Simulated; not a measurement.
Worked calculations on one periodic cell of amorphous Hf18O33N2: Hf18O33N2, 53 atoms, volume 682.5 Å³, made by a melt-quench on the CHGNet potential and relaxed with DFT. O and N atoms were pushed apart under 1.9 Å during the dynamics, to hinder bonds among them. It is a model cell: composition and starting density were chosen by hand, and all elements were melted together. Cycles of charging were run to anneal it. The numbers are results of PBE, scalar-relativistic without spin-orbit coupling (plane waves to 420 eV, PAW), not measurements. Sampling: a 2×2×2 Γ-centred mesh; Fermi-Dirac width 0.02 eV; no spin polarisation. Its volume was held where the quench left it, its shape was free, and it stands at a mean pressure of -1.7 GPa with stress components up to 1.8 GPa; the relaxation ran on the zone centre alone. Its density went from a set 9.17 to 9.17 g/cm³. The cell is small and was quenched far faster than a real film, so it is one sample of the glass.

Task: Count formal charges (Hf +4, O -2, N -3). What does the count lead one to expect at the Fermi level, and what does the calculation give?

Result: 18 × (+4) + 33 × (-2) + 2 × (-3) = 0. The charges balance, so the anion-derived valence states can be full and a gap can open. On this mesh the highest filled and lowest empty level lie 3.16 eV apart, the PBE gap of this cell, with a localised state at one edge or both.

Four energies for an added electron at PBE on the zone centre alone (charged cells in a uniform background, spin-polarised): neutral at the neutral geometry -302578.420 eV; charged at the neutral geometry -302563.367 eV; charged and relaxed -302563.548 eV; neutral at the charged geometry -302577.861 eV.

Task: Find the two relaxation energies and their sum, the reorganisation energy.

Result: On charging: -302563.367 − (-302563.548) = 0.181 eV. On discharging: -302577.861 − (-302578.420) = 0.559 eV. The sum is 0.740 eV. The carrier's level spreads over 10 of the 53 atoms' worth, so it counts as partly localised, most on one Hf atom with neighbours O 2.02 Å, O 2.08 Å, O 2.14 Å, N 2.19 Å, O 2.21 Å, O 2.44 Å (neutral geometry). The values are uncorrected: the image energy of a point charge in this cell, 2.84 × 14.40 / (2 × 8.8) = 2.3 eV before screening, is screened by electrons alone at the fixed geometry and by ions too after relaxing, and the carrier can be spread before it relaxes, so the charging term can be off by up to that value times 1/ε∞, some tenths of an eV. The discharging term compares two neutral cells and feels this only through the geometry. PBE's self-interaction favours spread-out carriers, so a hybrid can localise more.

Four energies for a hole at PBE on the zone centre alone (charged cells in a uniform background, spin-polarised): neutral at the neutral geometry -302578.420 eV; charged at the neutral geometry -302590.122 eV; charged and relaxed -302590.629 eV; neutral at the charged geometry -302577.739 eV.

Task: Find the two relaxation energies and their sum, the reorganisation energy.

Result: On charging: -302590.122 − (-302590.629) = 0.507 eV. On discharging: -302577.739 − (-302578.420) = 0.681 eV. The sum is 1.188 eV. The carrier's level spreads over 3 of the 53 atoms' worth, so it counts as localised, most on one N atom with neighbours Hf 2.05 Å, Hf 2.09 Å, Hf 2.13 Å (neutral geometry). The values are uncorrected: the image energy of a point charge in this cell, 2.84 × 14.40 / (2 × 8.8) = 2.3 eV before screening, is screened by electrons alone at the fixed geometry and by ions too after relaxing, and the carrier can be spread before it relaxes, so the charging term can be off by up to that value times 1/ε∞, some tenths of an eV. The discharging term compares two neutral cells and feels this only through the geometry. PBE's self-interaction favours spread-out carriers, so a hybrid can localise more.
